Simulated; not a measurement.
# Response to strain in InP

Start from InP in the zinc blende structure (space group F-43m, No. 216; a = 5.960 Å). Axes: x, y, z lie along the cube axes.

Strains are applied to the cell and any free atomic positions relax.

The values are results of plane-wave PAW DFT at the PBE level (unnamed code 420 eV), without spin-orbit coupling, not measurements.

Notes on the quantities. energy relative to the base: free energy F; pressure: mean of the normal stresses, compression positive.

```tsv
variant	band gap	largest internal atomic displacement	energy relative to the base	pressure	shortest interatomic distance
base	0.44 eV	–	0 meV/atom	0.00 GPa	2.581 Å
tensor shear ε_xy = +1.14 %	0.37 eV	0.011 Å	+1.8 meV/atom	0.00 GPa	2.574 Å
tensor shear ε_xy = +2.00 %	0.30 eV	0.019 Å	+5.5 meV/atom	0.02 GPa	2.569 Å
tensor shear ε_xy = +1.43 %	0.35 eV	0.014 Å	+2.8 meV/atom	0.01 GPa	2.572 Å
tensor shear ε_xy = +1.71 %	0.33 eV	0.016 Å	+4.0 meV/atom	0.01 GPa	2.570 Å
tensor shear ε_xy = +0.86 %	0.39 eV	–	+1.0 meV/atom	0.00 GPa	2.575 Å
```

No phonon test of stability was made.
